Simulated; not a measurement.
A structure of (Sr,Ca)TiO3 alloy cell CaSr3Ti4O12 (perovskite start) off equilibrium:

```
CELL_PARAMETERS angstrom
      3.92607     3.94307     0.00455
     -3.93379     3.95078     0.00658
     -0.00203     0.01113     7.84739
ATOMIC_POSITIONS crystal
  Sr 0.99610 0.99335 0.99988
  Sr 0.00529 0.00007 0.49977
  Ca 0.49223 0.48513 0.98986
  Sr 0.50853 0.49513 0.49827
  Ti 0.49894 0.98804 0.24312
  Ti 0.50042 0.98834 0.74914
  Ti 0.00393 0.48764 0.24558
  Ti 0.00012 0.49080 0.74754
  O  0.47705 0.05165 0.00355
  O  0.52436 0.97606 0.50426
  O  0.03691 0.47748 0.00352
  O  0.97529 0.53724 0.50392
  O  0.22529 0.78007 0.25069
  O  0.24921 0.75732 0.76078
  O  0.77101 0.23478 0.25720
  O  0.74993 0.25675 0.75400
  O  0.26646 0.27564 0.27816
  O  0.24956 0.25753 0.72681
  O  0.71816 0.72887 0.21681
  O  0.74189 0.74969 0.78573
```

These are PBE (plane waves to 420 eV, PAW) values and carry that method's errors. Scalar-relativistic, without spin–orbit coupling; the runs are not spin-polarised. Its k-point mesh 4×4×3, Fermi–Dirac width 0.01 eV.

What forces act on the atoms (eV/Å, in the order given), and what is the pressure?


```
atom      Fx      Fy      Fz
----  ------  ------  ------
Sr1    0.021   0.007   0.001
Sr2    0.020   0.003  -0.026
Ca3    0.034  -0.018   0.017
Sr4   -0.044  -0.026  -0.019
Ti5    0.037  -0.069  -0.057
Ti6    0.052  -0.049  -0.042
Ti7    0.096  -0.022  -0.042
Ti8    0.067  -0.010  -0.054
O9    -0.039  -0.028   0.054
O10    0.028  -0.015   0.057
O11    0.030  -0.007   0.042
O12   -0.025  -0.012   0.097
O13   -0.004   0.067  -0.021
O14   -0.026   0.045  -0.013
O15    0.017   0.042  -0.021
O16    0.003   0.052   0.001
O17   -0.082   0.009   0.034
O18   -0.048   0.013  -0.032
O19   -0.073   0.022  -0.011
O20   -0.064  -0.002   0.036
```

Pressure: -1.28 GPa.
